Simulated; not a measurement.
```xyz
18
Lattice="2.7169 0.0000 0.0000 -1.3585 2.3529 0.0000 0.0000 0.0000 39.7205" Properties=species:S:1:pos:R:3 pbc="T T T"
Rh     0.0000     0.0000     0.0011
Rh     0.0000     3.1373     2.2081
Rh     0.0000     1.5686     4.4120
Rh     0.0000     0.0000     6.6190
Rh     0.0000     1.5686     8.8301
Rh     0.0000     0.0000    11.0302
Rh     0.0000     1.5686    13.2413
Rh     0.0000     0.0000    15.4482
Rh     0.0000     3.1373    17.6522
Rh     0.0000     1.5686    19.8592
Rh     0.0000     3.1373    22.0702
Rh     0.0000     1.5686    24.2704
Rh     0.0000     3.1373    26.4814
Rh     0.0000     1.5686    28.6884
Rh     0.0000     0.0000    30.8924
Rh     0.0000     3.1373    33.0994
Rh     0.0000     0.0000    35.3104
Rh     0.0000     3.1373    37.5105
```

Calculation: PBE (plane waves to 420 eV, PAW). Spin–orbit coupling is left out. Its k-point mesh 27×27×3, Fermi–Dirac width 0.1 eV.

**Question.** Which polytype is this, and how does it compare with the cubic form?

**Answer.** Rh 18R (hcchhh), stacking ACBABABACBCBCBACAC, hexagonality 67 %, space group R-3m (a stacking that need not occur in nature); +27 meV/atom against 3C, layer spacing over a = 0.8122 (ideal 0.8165).
